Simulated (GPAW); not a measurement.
Troubleshooting GPAW: a failed run on BeRh (Pm-3m, 2 atoms in the cell). The aim is a self-consistent single point with DFT PBEsol, plane waves, GPAW PAW datasets PBEsol (made by gpaw-setup).

Cell that was meant: a = 2.7206 Å, b = 2.7206 Å, c = 2.7206 Å, α = 90.00°, β = 90.00°, γ = 90.00°.

Part of the input:

```python
                    [0.000000, 2.720559, 0.000000],
                    [0.000000, 0.000000, 2.720559]],
              positions=[[0.000000, 0.000000, 0.000000],
                         [1.360280, 1.360280, 1.360280]])

calc = GPAW(mode=PW(850),
            xc='PBEsol',
```

Output (repeated stretches shortened):

```
Input parameters:
  convergence: {density: 1e-05,
                energy: 1e-05}
  kpts: {gamma: True,
         size: (8, 8, 8)}
  maxiter: 100
  mode: {ecut: 850.0,
         name: pw}
  nbands: -6
  occupations: {name: methfessel-paxton,
                order: 1,
                width: 0.272}
  symmetry: {symmorphic: False,
             tolerance: 0.0005}
  xc: PBEsol

species:
  Be:
    name: Beryllium
    Z: 4.0
    valence: 2
    core: 2
    charge: 0.0
    file: Be.PBEsol.gz

    # Using partial waves for Be as LCAO basis

  Rh:
    name: Rhodium
    Z: 45.0
    valence: 15
    core: 30
    charge: 0.0
    file: Rh.PBEsol.gz

    # Using partial waves for Rh as LCAO basis

Reference energy: -130465.187983  # eV

Spin-paired calculation

Convergence criteria:
 Maximum [total energy] change in last 3 cyles: 1e-05 eV / valence electron
 Maximum integral of absolute [dens]ity change: 1e-05 electrons / valence electron
 Maximum integral of absolute [eigenst]ate change: 4e-08 eV^2 / valence electron
 Maximum number of scf [iter]ations: 100

Traceback (most recent call last):
   [... frames left out ...]
ValueError: K-points can only be used with PBCs!
```

Task: Read the log: what does the program object to, and what is the fix?

Result: The fault is periodic boundary conditions left out; here the program stops on it instead of giving results. To fix it, switch periodicity on. The program stopped before any SCF iteration.

An input that runs soundly differs in these lines (not the only fix; some lines may just follow from the change or write a value another way):
```diff
-                         [1.360280, 1.360280, 1.360280]])
+                         [1.360280, 1.360280, 1.360280]],
+              pbc=True)
```

With that input, the run converged in 19 iterations: free energy E − TS (from the program's reference atoms) -13.3012 eV; Fermi level (on the code's own zero) 10.44 eV; pressure 10.71 GPa (DFT PBEsol, plane waves, GPAW PAW datasets PBEsol (made by gpaw-setup)).

On the sound input: the starting cell comes from a database of computed structures (which also holds hypothetical and non-ambient phases and stackings), without a prior relaxation at this level. Its lattice was rescaled by a random factor within 2.5 % of one. Spin polarisation is off. With a pressure of about 11 GPa the cell is away from its equilibrium volume at this level.
